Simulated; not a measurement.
An ideal cubic perovskite cell is held by its symmetry; such compounds can tilt or shift off centre at room temperature.

 Where the default PAW files enter, the runs use the earlier of the program's two default sets.

The gap is the functional's own. No spin-orbit coupling. Mid-gap values are interpolated on the energy grid.

A. ZnTe (F-43m, zinc blende, 2 atoms a cell, 28.5 Å³ an atom), along the normal of (111)
B. LaAlO3 (Pm-3m, cubic perovskite, 5 atoms a cell, 10.8 Å³ an atom), along the normal of (110)
C. BaSnO3 (Pm-3m, cubic perovskite, 5 atoms a cell, 14.2 Å³ an atom), along the normal of (001)

Put the candidates in order of mid-gap decay constant of the slowest evanescent state, highest first, for r2SCAN.

B (0.34 1/Å), C (0.16 1/Å), A (0.10 1/Å)
